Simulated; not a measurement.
**InAgTe2 under a change: uniaxial strain ε_yy = −0.70 %**

Start from InAgTe₂ in the chalcopyrite structure (space group I-42d, No. 122; a = 6.431 Å, c = 12.767 Å). Axes: x, y, z lie along a, b, c of the conventional cell.

One thing is altered: the cell is compressed by 0.70 % along y with no lateral relaxation; the atoms relax in the strained cell.

Level of theory: PBEsol (PAW, no spin-orbit coupling). k-mesh 7×7×7 (Γ-centred); smearing 0.05 eV (Fermi–Dirac).

```csv
quantity,base,changed,shift
volume per atom,33.00 Å³,32.77 Å³,-0.23 Å³
energy relative to the base (free energy F),0 meV/atom,+0.3 meV/atom,+0.3 meV/atom
"pressure (mean of the normal stresses, compression positive)",0.00 GPa,0.32 GPa,+0.32 GPa
band gap,0.08 eV,0.10 eV,+0.02 eV
gap character,direct at Γ,direct at Γ,–
"valence-band top at Γ (three highest levels, from the VBM)","0.00, -0.07, -0.07 eV","0.00, -0.05, -0.07 eV",–
"valley order (the lowest conduction-band minima on the path, energy above the VBM, named in the base's zone)","Γ 0.08 eV; X (0, 0, 1/2) 0.86 eV; M (1/2, 1/2, 1/2) 1.47 eV","Γ 0.10 eV; X (1/2, 1/2, 0) 0.87 eV; M (1/2, 1/2, 1/2) 1.47 eV",–
"stress (xx, yy, zz, yz, xz, xy; compression positive)",–,"(0.28, 0.40, 0.28, 0.00, 0.00, 0.00) GPa",–
```

Final structure:

```
CELL_PARAMETERS angstrom
     -3.21554     3.19303     6.38368
      3.21554    -3.19303     6.38368
      3.21554     3.19303    -6.38368
ATOMIC_POSITIONS crystal
  Ag 0.74989 0.24989 0.50000
  Ag 0.00011 0.00011 0.00000
  In 0.25011 0.75011 0.50000
  In 0.49989 0.49989 0.00000
  Te 0.11572 0.12500 0.49072
  Te 0.63428 0.62500 0.50928
  Te 0.37500 0.88364 0.00864
  Te 0.87500 0.36636 0.99136
```

Spin-orbit coupling, missing from the scalar runs, can matter with Te. No phonon test of stability was made. The zero or small gap of InAgTe2 can change with the level of theory.
